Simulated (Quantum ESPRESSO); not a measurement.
Quantum ESPRESSO is run on Nb2CS2 (P-3m1, 5 atoms in the cell), and the run fails. The aim is a self-consistent single point with DFT, PBEsol, plane waves, PseudoDojo standard norm-conserving (PBESOL) pseudopotentials.

Cell that was meant: a = 3.2690 Å, b = 3.2690 Å, c = 8.5470 Å, α = 90.00°, β = 90.00°, γ = 120.00°.

Part of the input:

```fortran
 celldm(1) = 6.177514652,
 nat = 5,
 ntyp = 3,
 ecutwfc = 85.0,
 occupations = 'smearing',
 smearing = 'mp',
 degauss = 0.0099958,
[...]
Nb    3.088757326    1.783294874   13.874129212
S     0.000000000    3.566589747   10.773043288
S     3.088757326    1.783294874    5.378445899
C     0,000000000    0,000000000    0,000000000
K_POINTS automatic
8 8 3  0 0 0
CELL_PARAMETERS alat
```

Log, with long lists cut:

```
     This program is part of the open-source Quantum ESPRESSO suite
     for quantum simulation of materials; please cite

[eval_infix.c] A parsing error occurred
helper string:
0,000000000
error code:
Error: invalid token: ,

 %%%%%%%%%%%%%%%%%%%%%%%%%%%%%%%%%%%%%%%%%%%%%%%%%%%%%%%%%%%%%%%%%%%%%%%%%%%%%%
     Error in routine card_atomic_positions (1):
     Error while parsing atomic position card.
 %%%%%%%%%%%%%%%%%%%%%%%%%%%%%%%%%%%%%%%%%%%%%%%%%%%%%%%%%%%%%%%%%%%%%%%%%%%%%%

     stopping ...
```

Question: Read the log: what does the program object to, and what is the fix?

Answer: The fault is decimal commas. The program does not read a comma as a decimal mark. To fix it, use decimal points. The program stopped before any SCF iteration.

The sound input it was made from differs as follows (other fixes are possible):
```diff
- ecutwfc = 85.0,
+ ecutwfc = 85,
-C     0,000000000    0,000000000    0,000000000
+C     0.000000000    0.000000000    0.000000000
```

With that input, the run converged in 16 iterations: free energy E − TS -4155.7588 eV; Fermi level (on the code's own zero) 12.51 eV; pressure -4.19 GPa; largest force (vector length) 0.340 eV/Å (DFT, PBEsol, plane waves, PseudoDojo standard norm-conserving (PBESOL) pseudopotentials).

On the sound input: the starting cell comes from a database of published, mostly measured structures (it also holds non-ambient and calculated ones), without a prior relaxation at this level. Spin polarisation is off. With a pressure of about -4 GPa the cell is away from its equilibrium volume at this level.
